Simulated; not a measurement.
The starting structures come from a database of crystals and need not be the phases stable at ambient conditions.

 Where the default PAW files enter, the runs use the earlier of the program's two default sets.

**Evanescent states of MgTe (Fm-3m, rock salt, not sure to be the ambient phase, 2 atoms a cell, 26.3 Å³ an atom) along the normal of (111)**

Computed with PBEsol (plane waves, PAW).

The gap is the functional's own, uncorrected, and κ follows it; spin-orbit coupling is left out.

Energies count from the valence-band top; κ is the least over a 12×12 mesh across the current.

| E (eV) | κ (1/Å) | where |
|---|---|---|
| 0.03 | 0.026 | Γ |
| 0.07 | 0.044 | Γ |
| 0.12 | ___ | Γ |
| 0.17 | ___ | Γ |
| 0.23 | ___ | Γ |
| 0.28 | ___ | Γ |
| 0.33 | ___ | off Γ |
| 0.38 | 0.060 | off Γ |
| 0.42 | 0.030 | off Γ |

Some entries are withheld; supply them.


- 0.12, κ (1/Å): 0.056
- 0.17, κ (1/Å): 0.066
- 0.23, κ (1/Å): 0.074
- 0.28, κ (1/Å): 0.081
- 0.33, κ (1/Å): 0.078
